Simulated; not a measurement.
Subject: the formation energy of MgSe (zinc blende, F-43m) from the elements. Reaction: Se (P3₁21) + Mg (hcp) → MgSe (zinc blende). A negative value means that the right-hand side lies lower. The value is per atom of the solid.

MgSe (zinc blende, F-43m), 2 atoms in the cell; this is a cell whose start was taken from, or built on, an entry of a structure database, and that this text hasn't matched to a measured one, k-point mesh 10×10×10 on the run's own vectors.
```xyz
2
Lattice="0.0000 2.9575 2.9575 2.9575 0.0000 2.9575 2.9575 2.9575 0.0000" Properties=species:S:1:pos:R:3 pbc="T T T"
Mg     0.0000     0.0000     0.0000
Se     1.4788     1.4788     1.4788
```

Se (P3₁21), 3 atoms in the cell, k-point mesh 12×12×8 on the run's own vectors. Conventional cell: a = b = 4.066 Å, c = 5.130 Å, α = β = 90.00°, γ = 120.00°.

Mg (hcp, P6₃/mmc), 2 atoms in the cell, k-point mesh 24×24×12 on the run's own vectors. Conventional cell: a = b = 3.137 Å, c = 5.101 Å, α = β = 90.00°, γ = 120.00°.

Computed with an electronic-structure code (plane waves, PAW), its PAW set soft_1, cutoff 500 eV. The structures are at rest with PBE+D3(BJ); other levels are single points on them. Neutral cells; Fermi-Dirac smearing of at most 0.10 eV in the solids, energies taken to zero width. The lattices are those relaxed with PBE+D3(BJ), so at other levels the solids can be strained. Space groups of crystals are read within 0.01 Å. Nuclei at rest; no vibrational terms.

Q: What is the computed value (r2SCAN+D4)?

A: -1.49 eV/atom, for Se (P3₁21) + Mg (hcp) → MgSe (zinc blende).

The program is a first-principles code.
